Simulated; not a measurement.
# Pb: energy against volume

Pb (fcc, Fm-3m, 32.006 Å³/atom at rest, cube axes along x, y and z) under an equal strain ε along all three axes. PBE in a plane-wave DFT program (PAW, default set), scalar-relativistic without spin-orbit coupling, 420 eV, 23×23×23 Γ-centred mesh, Fermi-Dirac smearing 0.10 eV; ions are relaxed within the symmetry of each cell.

Here V stands for volume and E for E less E0.

```csv
volume (Å³/atom),E less E0 (meV/atom),pressure (GPa)
29.211,?,?
30.124,14.70,2.76
30.587,7.99,1.99
31.055,3.38,1.28
31.528,0.75,0.61
32.006,0.00,0.00
32.489,1.02,-0.57
32.976,3.70,-1.09
33.468,7.95,-1.58
33.965,13.68,-2.03
```

Fit E of the 9 rows that show it with the third-order Birch-Murnaghan form, a cubic in V^(-2/3). With u = V^(-2/3) - 0.0992, the rows have u = 0.0040900, 0.0030450, 0.0020152, 0.0010003, 0.0000002, -0.0009855, -0.0019548, -0.0029102, -0.0038519. Least squares gives E = 0.000 - 151.8·u + 898727·u² + 4190140·u³. Residuals (row less fit): 0.000, 0.001, 0.002, -0.002, 0.000, 0.002, 0.000, 0.000, 0.000; standard error 0.001 (degrees of freedom: 5). Its minimum lies at u = 0.0000844, so V0 = (0.0992844)^(-3/2) = 31.97. There d²E/du² = 1800000, so B0 = (4/9) × 31.97^(-7/3) × 1800000 × 0.160218 = 39.5 GPa (the last factor turns the table's units into GPa).

Question: Estimate the missing E (V = 29.211); what did the run itself give?

Answer: u = 0.0062312, so E = 0.000 - 151.8 × 0.0062312 + 898727 × 0.0062312² + 4190140 × 0.0062312³ = 34.964 meV/atom. The calculation gives 34.97 meV/atom, 0.006 meV/atom above the prediction (0.0 % of the range of E in the table). The row lies outside the fitted rows, so this is an extrapolation. The fitted rows scatter only by rounding.

In a metal these values are sensitive to mesh and smearing; energies are taken to zero smearing, stresses follow the free energy. Other structures, which can take over under pressure, weren't tried. Rows are the converged runs of the series near zero and its far end; series whose fitted rows scatter by over a few per cent of the range, as at a crossing or softening among them, aren't shown in this form.
